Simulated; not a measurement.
Take ZnGeP₂ in the chalcopyrite structure (space group I-42d, No. 122) as the base.

```
ZnGeP2
1.0
   -2.74995     2.74995     5.42220
    2.74995    -2.74995     5.42220
    2.74995     2.74995    -5.42220
Zn Ge P
2 2 4
Direct
  0.75000   0.25000   0.50000
  0.00000   0.00000   0.00000
  0.25000   0.75000   0.50000
  0.50000   0.50000   0.00000
  0.12838   0.12500   0.50338
  0.62162   0.62500   0.49662
  0.37500   0.87162   0.99662
  0.87500   0.37838   0.00338
```

Cartesian axes are those of the cell as printed.

Calculations: PBE, PAW, 420 eV (scalar-relativistic without spin-orbit coupling).

One thing is altered: the cell is stretched by 4.69 % along z with no lateral relaxation, atoms relaxed at fixed cell.

Q: Predict the stress tensor and what it implies for the stiffness.

A: Stress of the strained cell less that of the base (GPa, compression positive):
```
  -2.01    0.00    0.00
   0.00   -2.01    0.00
   0.00    0.00   -5.25
```

Then −Δσ_ii/ε with ε = 0.0469 gives secant stiffness values (nonlinear terms included at this strain): C33 ≈ 112 GPa, C13 ≈ 43 GPa and C23 ≈ 43 GPa.

As a check, the harmonic strain energy −½ V₀ Δσ:ε is 16 meV/atom; the computed energy rise is 16 meV/atom.

No phonon test of stability was made.
